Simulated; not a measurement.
A structure of (SrTiO3)7/(BaTiO3)3 cubic perovskite (001) superlattice on SrTiO3 (BaTiO3 held in this type, which need not be the stable form; untilted and non-polar, as the cell's symmetry holds it, where a distortion can lie lower) off equilibrium:

```yaml
crystal:
  lattice:
    - [3.93647, 0.00000, 0.00000]
    - [0.00000, 3.93647, 0.00000]
    - [0.00000, 0.00000, 39.87429]
  atoms:
    - { symbol: Sr, position: [0.00000, 0.00000, 0.00000] }
    - { symbol: O, position: [0.50000, 0.50000, 0.00000] }
    - { symbol: Ti, position: [0.50000, 0.50000, 0.04936] }
    - { symbol: O, position: [0.50000, 0.00000, 0.04936] }
    - { symbol: O, position: [0.00000, 0.50000, 0.04936] }
    - { symbol: Sr, position: [0.00000, 0.00000, 0.09872] }
    - { symbol: O, position: [0.50000, 0.50000, 0.09872] }
    - { symbol: Ti, position: [0.50000, 0.50000, 0.14808] }
    - { symbol: O, position: [0.50000, 0.00000, 0.14808] }
    - { symbol: O, position: [0.00000, 0.50000, 0.14808] }
    - { symbol: Sr, position: [0.00000, 0.00000, 0.19744] }
    - { symbol: O, position: [0.50000, 0.50000, 0.19744] }
    - { symbol: Ti, position: [0.50000, 0.50000, 0.24681] }
    - { symbol: O, position: [0.50000, 0.00000, 0.24681] }
    - { symbol: O, position: [0.00000, 0.50000, 0.24681] }
    - { symbol: Sr, position: [0.00000, 0.00000, 0.29617] }
    - { symbol: O, position: [0.50000, 0.50000, 0.29617] }
    - { symbol: Ti, position: [0.50000, 0.50000, 0.34553] }
    - { symbol: O, position: [0.50000, 0.00000, 0.34553] }
    - { symbol: O, position: [0.00000, 0.50000, 0.34553] }
    - { symbol: Sr, position: [0.00000, 0.00000, 0.39489] }
    - { symbol: O, position: [0.50000, 0.50000, 0.39489] }
    - { symbol: Ti, position: [0.50000, 0.50000, 0.44425] }
    - { symbol: O, position: [0.50000, 0.00000, 0.44425] }
    - { symbol: O, position: [0.00000, 0.50000, 0.44425] }
    - { symbol: Sr, position: [0.00000, 0.00000, 0.49361] }
    - { symbol: O, position: [0.50000, 0.50000, 0.49361] }
    - { symbol: Ti, position: [0.50000, 0.50000, 0.54297] }
    - { symbol: O, position: [0.50000, 0.00000, 0.54297] }
    - { symbol: O, position: [0.00000, 0.50000, 0.54297] }
    - { symbol: Sr, position: [0.00000, 0.00000, 0.59233] }
    - { symbol: O, position: [0.50000, 0.50000, 0.59233] }
    - { symbol: Ti, position: [0.50000, 0.50000, 0.64169] }
    - { symbol: O, position: [0.50000, 0.00000, 0.64169] }
    - { symbol: O, position: [0.00000, 0.50000, 0.64169] }
    - { symbol: Ba, position: [0.00000, 0.00000, 0.69318] }
    - { symbol: O, position: [0.50000, 0.50000, 0.69318] }
    - { symbol: Ti, position: [0.50000, 0.50000, 0.74468] }
    - { symbol: O, position: [0.50000, 0.00000, 0.74468] }
    - { symbol: O, position: [0.00000, 0.50000, 0.74468] }
    - { symbol: Ba, position: [0.00000, 0.00000, 0.79617] }
    - { symbol: O, position: [0.50000, 0.50000, 0.79617] }
    - { symbol: Ti, position: [0.50000, 0.50000, 0.84766] }
    - { symbol: O, position: [0.50000, 0.00000, 0.84766] }
    - { symbol: O, position: [0.00000, 0.50000, 0.84766] }
    - { symbol: Ba, position: [0.00000, 0.00000, 0.89915] }
    - { symbol: O, position: [0.50000, 0.50000, 0.89915] }
    - { symbol: Ti, position: [0.50000, 0.50000, 0.95064] }
    - { symbol: O, position: [0.50000, 0.00000, 0.95064] }
    - { symbol: O, position: [0.00000, 0.50000, 0.95064] }
```

Method: PBE (plane waves to 420 eV, PAW). Scalar-relativistic, without spin–orbit coupling; the runs are not spin-polarised. Its k-point mesh 6×6×1, Fermi–Dirac width 0.01 eV.

Problem. What forces act on the atoms (eV/Å, in the order given), and what is the pressure?

Solution. 
```json
[
 {"atom": "Sr1", "Fx": "0.000", "Fy": "0.000", "Fz": "-0.056"},
 {"atom": "O2", "Fx": "0.000", "Fy": "0.000", "Fz": "-0.107"},
 {"atom": "Ti3", "Fx": "0.000", "Fy": "0.000", "Fz": "0.009"},
 {"atom": "O4", "Fx": "0.000", "Fy": "0.000", "Fz": "0.004"},
 {"atom": "O5", "Fx": "0.000", "Fy": "0.000", "Fz": "0.004"},
 {"atom": "Sr6", "Fx": "0.000", "Fy": "0.000", "Fz": "-0.003"},
 {"atom": "O7", "Fx": "0.000", "Fy": "0.000", "Fz": "-0.006"},
 {"atom": "Ti8", "Fx": "0.000", "Fy": "0.000", "Fz": "0.000"},
 {"atom": "O9", "Fx": "0.000", "Fy": "0.000", "Fz": "0.000"},
 {"atom": "O10", "Fx": "0.000", "Fy": "0.000", "Fz": "0.000"},
 {"atom": "Sr11", "Fx": "0.000", "Fy": "0.000", "Fz": "0.000"},
 {"atom": "O12", "Fx": "0.000", "Fy": "0.000", "Fz": "0.000"},
 {"atom": "Ti13", "Fx": "0.000", "Fy": "0.000", "Fz": "0.000"},
 {"atom": "O14", "Fx": "0.000", "Fy": "0.000", "Fz": "0.000"},
 {"atom": "O15", "Fx": "0.000", "Fy": "0.000", "Fz": "0.000"},
 {"atom": "Sr16", "Fx": "0.000", "Fy": "0.000", "Fz": "0.000"},
 {"atom": "O17", "Fx": "0.000", "Fy": "0.000", "Fz": "0.000"},
 {"atom": "Ti18", "Fx": "0.000", "Fy": "0.000", "Fz": "0.000"},
 {"atom": "O19", "Fx": "0.000", "Fy": "0.000", "Fz": "0.000"},
 {"atom": "O20", "Fx": "0.000", "Fy": "0.000", "Fz": "0.000"},
 {"atom": "Sr21", "Fx": "0.000", "Fy": "0.000", "Fz": "0.000"},
 {"atom": "O22", "Fx": "0.000", "Fy": "0.000", "Fz": "0.000"},
 {"atom": "Ti23", "Fx": "0.000", "Fy": "0.000", "Fz": "0.000"},
 {"atom": "O24", "Fx": "0.000", "Fy": "0.000", "Fz": "0.000"},
 {"atom": "O25", "Fx": "0.000", "Fy": "0.000", "Fz": "0.000"},
 {"atom": "Sr26", "Fx": "0.000", "Fy": "0.000", "Fz": "0.003"},
 {"atom": "O27", "Fx": "0.000", "Fy": "0.000", "Fz": "0.006"},
 {"atom": "Ti28", "Fx": "0.000", "Fy": "0.000", "Fz": "-0.009"},
 {"atom": "O29", "Fx": "0.000", "Fy": "0.000", "Fz": "-0.004"},
 {"atom": "O30", "Fx": "0.000", "Fy": "0.000", "Fz": "-0.004"},
 {"atom": "Sr31", "Fx": "0.000", "Fy": "0.000", "Fz": "0.056"},
 {"atom": "O32", "Fx": "0.000", "Fy": "0.000", "Fz": "0.107"},
 {"atom": "Ti33", "Fx": "0.000", "Fy": "0.000", "Fz": "0.288"},
 {"atom": "O34", "Fx": "0.000", "Fy": "0.000", "Fz": "-0.216"},
 {"atom": "O35", "Fx": "0.000", "Fy": "0.000", "Fz": "-0.216"},
 {"atom": "Ba36", "Fx": "0.000", "Fy": "0.000", "Fz": "0.051"},
 {"atom": "O37", "Fx": "0.000", "Fy": "0.000", "Fz": "0.091"},
 {"atom": "Ti38", "Fx": "0.000", "Fy": "0.000", "Fz": "-0.012"},
 {"atom": "O39", "Fx": "0.000", "Fy": "0.000", "Fz": "-0.005"},
 {"atom": "O40", "Fx": "0.000", "Fy": "0.000", "Fz": "-0.005"},
 {"atom": "Ba41", "Fx": "0.000", "Fy": "0.000", "Fz": "0.000"},
 {"atom": "O42", "Fx": "0.000", "Fy": "0.000", "Fz": "0.000"},
 {"atom": "Ti43", "Fx": "0.000", "Fy": "0.000", "Fz": "0.012"},
 {"atom": "O44", "Fx": "0.000", "Fy": "0.000", "Fz": "0.005"},
 {"atom": "O45", "Fx": "0.000", "Fy": "0.000", "Fz": "0.005"},
 {"atom": "Ba46", "Fx": "0.000", "Fy": "0.000", "Fz": "-0.051"},
 {"atom": "O47", "Fx": "0.000", "Fy": "0.000", "Fz": "-0.091"},
 {"atom": "Ti48", "Fx": "0.000", "Fy": "0.000", "Fz": "-0.288"},
 {"atom": "O49", "Fx": "0.000", "Fy": "0.000", "Fz": "0.216"},
 {"atom": "O50", "Fx": "0.000", "Fy": "0.000", "Fz": "0.216"}
]
```

Pressure: 1.19 GPa.
